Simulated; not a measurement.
Starting structure for CO on the 1x1 (101) surface of anatase TiO2 (cut with top plane O), one in a 2x1 cell, started at the site 'top O #2'.

Host crystal: anatase TiO2, with a band gap (PBE, scalar-relativistic without spin-orbit coupling).

```
CELL_PARAMETERS angstrom
      7.59752     0.00000     0.00000
      1.89938     5.20899     0.00000
      0.00000     0.00000    28.50000
ATOMIC_POSITIONS crystal
  O  0.14089 0.43645 0.33526
  O  0.64089 0.43645 0.33526
  Ti 0.06428 0.74287 0.36727
  Ti 0.56428 0.74287 0.36727
  O  0.28898 0.84409 0.35911
  O  0.78898 0.84409 0.35911
  O  0.46828 0.12690 0.38395
  O  0.96828 0.12690 0.38395
  Ti 0.19890 0.20438 0.38398
  Ti 0.69890 0.20438 0.38398
  O  0.11103 0.55589 0.41952
  O  0.61103 0.55589 0.41952
  O  0.21927 0.12291 0.45736
  O  0.71927 0.12291 0.45736
  Ti 0.13521 0.45918 0.48977
  Ti 0.63521 0.45918 0.48977
  O  0.36508 0.53967 0.49123
  O  0.86508 0.53967 0.49123
  O  0.04246 0.83018 0.50877
  O  0.54246 0.83018 0.50877
  Ti 0.27233 0.91067 0.51023
  Ti 0.77233 0.91067 0.51023
  O  0.18826 0.24694 0.54264
  O  0.68826 0.24694 0.54264
  O  0.29651 0.81396 0.58048
  O  0.79651 0.81396 0.58048
  Ti 0.20863 0.16547 0.61602
  Ti 0.70863 0.16547 0.61602
  O  0.43926 0.24295 0.61605
  O  0.93926 0.24295 0.61605
  O  0.11856 0.52576 0.64089
  O  0.61856 0.52576 0.64089
  Ti 0.34325 0.62698 0.63273
  Ti 0.84325 0.62698 0.63273
  O  0.26665 0.93341 0.66474
  O  0.76665 0.93341 0.66474
  C  0.11856 0.52576 0.70966
  O  0.11856 0.52576 0.75001
```

Computed with PBE (plane waves to 420 eV, PAW).

Set-up: 38 atoms, 9.4 Å thick at the start under the adsorbate (thin: gaps and levels are the slab's own); mesh 3x4x1; 0.01 eV smearing; dipole correction on; 14 atoms held, the rest relaxed; no symmetry held; no spin, no spin-orbit, no U, no dispersion correction. Held atoms (counted from 1): 1, 2, 3, 4, 5, 6, 7, 8, 9, 10, 11, 12, 13, 14.

Which atoms move most when this structure relaxes, how far, and what energy is gained?

the energy falls by 2.25 eV. At the end it is bonded to Ti. In PBE it is, or lies within 0.03 eV of, the lowest of the starts that converged. Moves over a fifth of the largest (Å, atoms counted from 1):

```tsv
atom	Δx	Δy	Δz
O38	1.89	-0.68	0.18
C37	1.89	-0.35	0.25
```

Path of the relaxation:

```tsv
step	E − E_final (eV)	largest force component (eV/Å)
1	2.252	6.360
4	0.449	1.019
7	0.251	0.470
10	0.160	0.701
14	0.050	0.315
17	0.010	0.070
21	0.004	0.605
24	0.000	0.028
```
